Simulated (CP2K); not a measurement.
Input and output of a self-consistent single point for HfO2 (Fm-3m, 3 atoms in the cell) (CP2K)

Level of theory: PBE, GPW, DZVP-MOLOPT-SR-GTH basis, GTH-PBE potentials (GTH_POTENTIALS) in CP2K.

Input as run:

```
&GLOBAL
  PROJECT run
  RUN_TYPE ENERGY_FORCE
  PRINT_LEVEL LOW
&END GLOBAL
&FORCE_EVAL
  METHOD Quickstep
  STRESS_TENSOR ANALYTICAL
  &DFT
    BASIS_SET_FILE_NAME BASIS_MOLOPT
    POTENTIAL_FILE_NAME GTH_POTENTIALS
    &QS
      METHOD GPW
      EPS_DEFAULT 1E-10
    &END QS
    &MGRID
      CUTOFF 500
      REL_CUTOFF 60
      NGRIDS 5
    &END MGRID
    &SCF
      SCF_GUESS ATOMIC
      EPS_SCF 1E-7
      MAX_SCF 100
      ADDED_MOS 5
      &DIAGONALIZATION
        ALGORITHM STANDARD
      &END DIAGONALIZATION
      &MIXING
        METHOD BROYDEN_MIXING
        ALPHA 0.3
        NBUFFER 12
        BETA 1.5
      &END MIXING
      &SMEAR ON
        METHOD FERMI_DIRAC
        ELECTRONIC_TEMPERATURE [K] 232.09
      &END SMEAR
    &END SCF
    &KPOINTS
      SCHEME MACDONALD 4 4 4 0.125 0.125 0.125
    &END KPOINTS
    &XC
      &XC_FUNCTIONAL PBE
      &END XC_FUNCTIONAL
    &END XC
    &PRINT
      &MO
        EIGENVALUES T
        OCCUPATION_NUMBERS T
        NDIGITS 8
        FILENAME mo
        &EACH
          QS_SCF 0
        &END EACH
        ADD_LAST NUMERIC
      &END MO
      &MULLIKEN OFF
      &END MULLIKEN
    &END PRINT
  &END DFT
  &SUBSYS
    &CELL
      A 3.58132600 0.00000000 0.00000000
      B 1.79066300 3.10151900 0.00000000
      C 1.79066300 1.03384000 2.92414100
      PERIODIC XYZ
    &END CELL
    &COORD
      Hf       0.00000000     0.00000000     0.00000000
      O        1.79066300     1.03383975     0.73103525
      O        5.37198900     3.10151925     2.19310575
    &END COORD
    &KIND Hf
      BASIS_SET DZVP-MOLOPT-SR-GTH
      POTENTIAL GTH-PBE-q12
    &END KIND
    &KIND O
      BASIS_SET DZVP-MOLOPT-SR-GTH
      POTENTIAL GTH-PBE-q6
    &END KIND
  &END SUBSYS
  &PRINT
    &FORCES ON
    &END FORCES
    &STRESS_TENSOR ON
    &END STRESS_TENSOR
  &END PRINT
&END FORCE_EVAL
```

The program printed (abridged):

```
 GLOBAL| Method name                                                        CP2K
 GLOBAL| Project name                                                        run
 GLOBAL| Run type                                                   ENERGY_FORCE

 TOTAL NUMBERS AND MAXIMUM NUMBERS

  Total number of            - Atomic kinds:                                   2
                             - Atoms:                                          3
                             - Shell sets:                                     3
                             - Shells:                                        18
                             - Primitive Cartesian functions:                 16
                             - Cartesian basis functions:                     59
                             - Spherical basis functions:                     52

  Maximum angular momentum of- Orbital basis functions:                        3
                             - Local part of the GTH pseudopotential:          2
                             - Non-local part of the GTH pseudopotential:      4

 SCF PARAMETERS         Density guess:                                    ATOMIC
                        max_scf:                                             100
                        max_diis:                                              4
                        eps_scf:                                        1.00E-07
                        eps_diis:                                       1.00E-01
                        eps_eigval:                                     1.00E-05
                        level_shift [a.u.]:                             0.000000
                        added MOs                                         5    0
                        Mixing method:                            BROYDEN_MIXING
                                                charge density mixing in g-space
                        Smear method:                                FERMI_DIRAC
                        Electronic temperature [K]:                        232.1
                        Electronic temperature [a.u.]:                  7.35E-04
                        Accuracy threshold:                             1.00E-10
                        No outer SCF

 Extrapolation method: initial_guess

 Number of electrons:                                                         24
 Number of occupied orbitals:                                                 12
 Number of molecular orbitals:                                                17

 Number of orbital functions:                                                 52
 Number of independent orbital functions:                                     52

 SCF WAVEFUNCTION OPTIMIZATION

  Step     Update method      Time    Convergence         Total energy    Change
     1 NoMix/Diag. 0.30E+00      -     2.10385088       -81.6783009726 -8.17E+01
     2 Broy./Diag. 0.30E+00      -     0.15711847       -78.4695723375  3.21E+00
     3 Broy./Diag. 0.30E+00      -     0.21318113       -80.8298719814 -2.36E+00
     4 Broy./Diag. 0.30E+00      -     0.04295048       -81.9570089480 -1.13E+00
     5 Broy./Diag. 0.30E+00      -     0.05264954       -81.2894913343  6.68E-01
     6 Broy./Diag. 0.30E+00      -     0.00807961       -81.6044663722 -3.15E-01
     7 Broy./Diag. 0.30E+00      -     0.00734395       -81.5350453362  6.94E-02
   [... 4 lines left out ...]
    12 Broy./Diag. 0.30E+00      -     0.00002570       -81.5605560674  6.96E-04
    13 Broy./Diag. 0.30E+00      -     0.00003126       -81.5606117531 -5.57E-05
    14 Broy./Diag. 0.30E+00      -     0.00000218       -81.5605014566  1.10E-04
    15 Broy./Diag. 0.30E+00      -     0.00000265       -81.5604995557  1.90E-06
    16 Broy./Diag. 0.30E+00      -     0.00000004       -81.5604920864  7.47E-06

  *** SCF run converged in    16 steps ***

  Electronic density on regular grids:        -23.9999999981        0.0000000019
  Core density on regular grids:               23.9999999983       -0.0000000017
  Total charge density on r-space grids:        0.0000000002
  Total charge density g-space grids:           0.0000000002

  Overlap energy of the core charge distribution:               0.00000000164560
  Self energy of the core charge distribution:               -155.59107489985212
  Core Hamiltonian energy:                                     39.28815175248120
  Hartree energy:                                              47.98215657613889
  Exchange-correlation energy:                                -13.23972551678010
  Electronic entropic energy:                                  -0.00000000000000
  Fermi energy:                                                 0.43434350250039

  Total energy:                                               -81.56049208636654
  Total energy (extrapolated to T->0):                        -81.56049208636654

 ENERGY| Total FORCE_EVAL ( QS ) energy [hartree]            -81.560492423331993

 FORCES| Atomic forces [hartree/bohr]
 FORCES|   Atom     x               y               z               |f|
 FORCES|      1  5.07050978E-13  1.69512302E-08 -4.03611593E-09   1.74251094E-08
 FORCES|      2 -2.86753583E-08 -2.28741504E-08 -3.25023529E-07   3.27086834E-07
 FORCES|      3  2.86753100E-08  5.92409233E-09  3.29067535E-07   3.30367690E-07
 FORCES| Sum     4.58763546E-13  1.17214391E-12  7.89050663E-12
 FORCES| Total atomic force                                       7.99027411E-12

 STRESS| Analytical stress tensor [bar]
 STRESS|                        x                   y                   z
 STRESS|      x       -2.50840630680E+04   1.40014448914E+01   9.90053349044E+00
 STRESS|      y        1.40014448914E+01  -2.50950249817E+04   5.48577584754E+00
 STRESS|      z        9.90053349044E+00   5.48577584754E+00  -2.51036594537E+04
 STRESS| 1/3 Trace                                            -2.50942491678E+04
```

The run converged in 16 iterations.

The starting cell has typed, rounded lattice constants, without a prior relaxation at this level. Its lattice was rescaled by up to half a per cent. Values carry the incompleteness of an atom-centred basis.

Cost on one core of a shared machine: roughly 50 s.
